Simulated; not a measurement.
**CrBr₃ (model structure, from the ReO3 type, Pm-3m, No. 221)**

Method: r²SCAN (PAW).

Settings: plane-wave cutoff 560 eV, 12×12×12 k mesh, Fermi–Dirac smearing 0.05 eV, spin-polarised with parallel moments, scalar-relativistic PAW data made under PBE.

Cell (relaxed with PBEsol):

```xyz
4
Lattice="4.9790 0.0000 0.0000 0.0000 4.9790 0.0000 0.0000 0.0000 4.9790" Properties=species:S:1:pos:R:3 pbc="T T T"
Cr     0.0000     0.0000     0.0000
Br     2.4895     0.0000     0.0000
Br     0.0000     0.0000     2.4895
Br     0.0000     2.4895     0.0000
```
Starting moments (μB, in the order of the record's atoms Cr Br Br Br): 3.0 0.0 0.0 0.0.

```
Item                                              Result
-----------------------------------------------  -------
magnetic moment (largest site, within a sphere)  2.89 μB
```

Note: the magnetic order was assumed, not searched for or taken from measurement; the cell keeps the symmetry of its start, so it can be a saddle point; cell and atoms aren't relaxed at this level (pressure 1.7 GPa); functionals without U or exact exchange can leave correlated insulators metallic, so the missing gap need not be real.

Moments are spin moments.

It cost very roughly 90 core-seconds of CPU time.

A model structure was made by putting elements into a prototype or built by hand; it is no filed structure, need not be a known phase, and can be a saddle point held by its symmetry.

The program is an electronic-structure code.
